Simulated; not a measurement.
## What biaxial strain −4.60 %, plane normal [110], relaxed out of plane does to Ni

Base system: Ni in the fcc (Cu type) structure (space group Fm-3m, No. 225; a = 3.479 Å; ferromagnetic; relaxed with 0.1 eV smearing). Axes: x, y, z lie along the cube axes.

One thing is altered: biaxial strain −4.60 %, plane normal [110], relaxed out of plane (Cartesian); in-plane vectors clamped, the third vector and the atoms free.

Level of theory: r2SCAN (PAW, no spin-orbit coupling). k-mesh 32×32×32 (Γ-centred); smearing 0.1 eV (Fermi–Dirac).

```json
[
 {"quantity": "space group", "base": "Fm-3m (No. 225)", "changed": "Immm (No. 71)", "shift": "–"},
 {"quantity": "shortest interatomic distance", "base": "2.460 Å", "changed": "2.347 Å", "shift": "-0.113 Å"},
 {"quantity": "band gap", "base": "zero", "changed": "zero", "shift": "–"},
 {"quantity": "magnetic state", "base": "ferromagnetic", "changed": "ferromagnetic", "shift": "–"},
 {"quantity": "largest site moment", "base": "0.79 μB", "changed": "0.76 μB", "shift": "-0.03 μB"},
 {"quantity": "out-of-plane strain", "base": "–", "changed": "+4.79 %", "shift": "–"},
 {"quantity": "ratio −ε⊥/ε∥", "base": "–", "changed": "1.04", "shift": "–"},
 {"quantity": "mean in-plane stress (compression positive)", "base": "–", "changed": "+19.9 GPa", "shift": "–"}
]
```

Cost of the whole job for the changed cell (relaxation, final SCF and bands): about 50 core-minutes (a rough figure).

Both cells were run ferromagnetic, the known order of fcc Ni; other orders were not tried for the strained cell. Whether these cells are dynamically stable was not tested.
